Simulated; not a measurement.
Faces of bcc V, relaxed in 1x1 cells (a = 2.997 Å):

All values below come from PBE (plane waves to 420 eV, PAW).

```tsv
face	γ (J/m²)
(100)	2.41
(110)	2.44
(111)	2.71
(210)	2.52
(211)	2.71
(221)	2.67
(310)	2.49
(311)	2.68
(320)	2.51
(321)	2.66
(322)	2.72
(331)	2.63
(332)	2.66
```

### Question
In the Wulff construction from these faces alone, which appear on the equilibrium crystal, and with what shares of the area?

### Answer
(110) 35 %, (310) 27 %, (100) 12 %, (332) 11 %, (320) 7 %, (321) 6 %, (210) 2 %. Cut off by their neighbours: (111), (221), (331). (311) appears only as a sliver, with well under 1 % of the area. (211) and (322) lie so close to the limit that the rounding of γ decides whether they appear, at most as slivers too. The area-weighted mean is 2.49 J/m².
